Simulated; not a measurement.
# Ge on the (100) surface of silicon (2x1 monohydride; a constructed slab, bottom: dihydride, held), one in a cell of 60 Å², started at the site 'top H'

The numbers are results of PBE (plane waves to 420 eV, PAW), not measurements.

Model: 45-atom slab, 11.8 Å thick at the start with caps and adatoms under the adsorbate (thin: gaps and levels are the slab's own), 3x3x1 mesh, Fermi-Dirac 0.01 eV, dipole correction, 24 atoms held, the rest relaxed; symmetry of the start imposed; spin-polarised, ending with about 2.0 μB a cell; orders that need a larger cell were not tried, no spin-orbit, no U, no dispersion correction. At the end it is bonded to H + Si. In PBE this state lies 0.61 eV over the lowest of the starts that converged ('bridge H-H (span 3.9 Å)', where the adsorbate broke or entered a bond of the host).

| Property | Result |
|---|---|
| adsorption energy against an atom of germanium | 2.83 eV |
| change of the step from the bottom to the top vacuum level, against the clean slab | 0.030 eV |
| energy released by relaxation | 0.67 eV |
| height of the binding atom over the mean of the host atoms within 0.3 Å of the top one | 1.193 Å |
| magnetic moment of the cell | 2.00 μB |
| nearest host atoms of the binding atom | H at 1.77 Å, Si at 2.56 Å, H at 3.18 Å |
| largest move of a host atom | 0.69 Å |
| caution | the clean host was not checked against rearrangement in a larger or rattled cell |
| note | in the relaxation the adsorbate left its starting site by 0.5 Å |
| cost | around 18 core-minutes (rough) |

A negative adsorption energy means that the adsorbate is more stable on the surface than in its reference.
